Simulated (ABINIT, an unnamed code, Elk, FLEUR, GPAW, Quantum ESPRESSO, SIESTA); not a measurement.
**One structure in several programs: GaFe₃ (Pm-3m, 4 atoms in the cell)**

Self-consistent single point, at a second geometry (lattice scaled by 0.98). First geometry:

```
GaFe3
1.0
    3.63803     0.00000     0.00000
    0.00000     3.63803     0.00000
    0.00000     0.00000     3.63803
Ga Fe
1 3
Direct
  0.00000   0.00000   0.00000
  0.00000   0.50000   0.50000
  0.50000   0.00000   0.50000
  0.50000   0.50000   0.00000
```
Moments meant for the start (each program seeds them in its own way; μB, in the order of the atoms Ga Fe Fe Fe): 0.0 4.0 4.0 4.0.

Shared settings, as the unnamed code writes them: kpoints.mp_grid.grid = 6 6 6; scf.occupations.method = gaussian; scf.occupations.width = 0.02 Ry. Potentials and cutoffs stand in the table.

```csv
code,model,ΔF from the first geometry (meV/atom),pressure (GPa),size of the net moment (μB/atom),cutoff
Elk,"LDA (PW92), all-electron FP-LAPW, Elk's shipped species files, APW+lo basis with extra local orbitals",–,–,1.58,rgkmax 7.5
ABINIT,"LDA (PW92), PAW (JTH v2.0 LDA PAW)",-40.1,-4.28,1.60,30 Ha
FLEUR,"LDA (Perdew-Zunger), all-electron FLAPW (FLEUR), scalar-relativistic valence",–,–,1.54,Kmax 3.5 1/bohr
SIESTA,"LDA PW92, numerical atomic orbitals DZP, PseudoDojo LDA standard norm-conserving potentials (rewritten from UPF to PSML)",-41.0,-3.84,1.64,grid 350 Ry
Quantum ESPRESSO,"LDA (PZ), GBRV 1.5 ultrasoft (LDA) pseudopotentials",-34.9,-2.86,1.64,50 Ry
unnamed code,"LDA (PW92), PAW files made with PBE",-38.7,-3.65,1.59,default
GPAW,"LDA (Perdew-Wang 92), GPAW PAW datasets LDA (gpaw-data 1.0.1)",-30.8,-2.01,1.58,800 eV
```

For GPAW (by 0.4 GPa) the energy change implies a higher mean pressure, against the two pressures, than for the other programs. Its energies and pressures thus agree less well with each other. The finite basis (Pulay stress) or the real-space grid can cause this, and these runs do not tell which.

A dash marks a value that a program does not give, or that is left out as unsure.

On the unnamed code's run: the magnetic order is the one reached from the typed start; others were not searched systematically.

The spread over the programs that give each value: ΔF from the first geometry within 10.2 meV/atom; pressure within 2.27 GPa; size of the net moment within 0.10 μB/atom.

SIESTA uses small atom-centred bases, whose incompleteness enters pressures, forces and empty levels differently from a plane-wave cutoff. Elk and FLEUR treat all electrons, but the usual bases taken here (sphere radii, linearisation, local orbitals, empty states) were not tested for convergence, so the values are no reference for the others. The unnamed code's pressure is given at a fixed set of plane waves, as the other plane-wave codes print theirs; with its correction for the finite basis it is -3.55 GPa. The same LDA comes in different parametrisations, which differ slightly. In the pressure, ABINIT (by 1.02) and GPAW (by 1.25) lie more than 1 GPa from the median of the plane-wave programs.

The starting cell comes from a database of computed structures (which also holds hypothetical and non-ambient phases and stackings), without a prior relaxation at this level. For this run, on top of that: lattice scaled by 0.98.

Keys are those of the unnamed code.
